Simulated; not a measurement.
Starting structure for Ni on the 1x1 (100) surface of monoclinic HfO2 (cut with top plane 2 O), one in a 1x1 cell, started at the site 'hollow O-O-O'.

Host crystal: monoclinic HfO2, with a band gap (PBE, scalar-relativistic without spin-orbit coupling).

```xyz
25
Lattice="5.2120 0.0000 0.0000 0.0000 5.3525 0.0000 0.0000 0.0000 28.5000" Properties=species:S:1:pos:R:3 pbc="T T T"
O      0.9709     4.6213     9.5845
O      1.6351     1.9450     9.5845
Hf     0.3801     0.8579    10.6268
Hf     2.2259     3.5341    10.6268
O      3.8514     4.8211    11.3841
O      3.9666     2.1448    11.3841
O      1.2676     2.3508    12.0762
O      1.3384     5.0271    12.0762
Hf     2.8852     0.9369    12.8417
Hf     4.9328     3.6131    12.8417
O      3.4765     2.6859    13.8904
O      4.3415     0.0097    13.8904
O      0.8705     3.6102    14.6096
O      1.7355     0.9340    14.6096
Hf     0.2792     0.0068    15.6583
Hf     2.3268     2.6831    15.6583
O      3.8736     3.9453    16.4238
O      3.9444     1.2691    16.4238
O      1.2454     1.4751    17.1159
O      1.3606     4.1513    17.1159
Hf     2.9861     0.0858    17.8732
Hf     4.8320     2.7620    17.8732
O      3.5769     1.6749    18.9155
O      4.2411     4.3511    18.9155
Ni     0.9709     0.9011    20.0356
```

These are PBE (plane waves to 420 eV, PAW) values and carry that method's errors.

Model: 25-atom slab, 9.3 Å thick at the start under the adsorbate (thin: gaps and levels are the slab's own), 4x4x1 mesh, Fermi-Dirac 0.01 eV, dipole correction, 12 atoms held, the rest relaxed; no symmetry held; spin-polarised, no spin-orbit, no U, no dispersion correction. Held atoms (counted from 1): 1, 2, 3, 4, 5, 6, 7, 8, 9, 10, 11, 12.

Which atoms move most when this structure relaxes, how far, and what energy is gained?

the energy falls by 1.21 eV. The run ends with a total moment of 0.0 μB a cell, but not without spin polarisation: spin density of both signs remains and cancels (absolute magnetisation 0.62 μB a cell). Other spin states may lie lower. At the end Ni is bonded to one O at 1.82 Å; the nearest Hf is 2.81 Å away. In PBE this state lies 0.04 eV over the lowest of the starts that converged ('hollow O-O-O over O at depth 6.8 Å'). Moves over a fifth of the largest (Å, atoms counted from 1):

```tsv
atom	Δx	Δy	Δz
Ni25	-0.33	-0.75	-0.38
O24	0.26	0.14	0.05
```

Path of the relaxation:

| step | E − E_final (eV) | largest force component (eV/Å) |
|---|---|---|
| 1 | 1.209 | 1.058 |
| 3 | 0.750 | 0.543 |
| 5 | 0.275 | 0.679 |
| 7 | 0.039 | 0.224 |
| 8 | 0.022 | 0.409 |
| 10 | 0.002 | 0.113 |
| 12 | 0.001 | 0.064 |
| 14 | 0.000 | 0.027 |
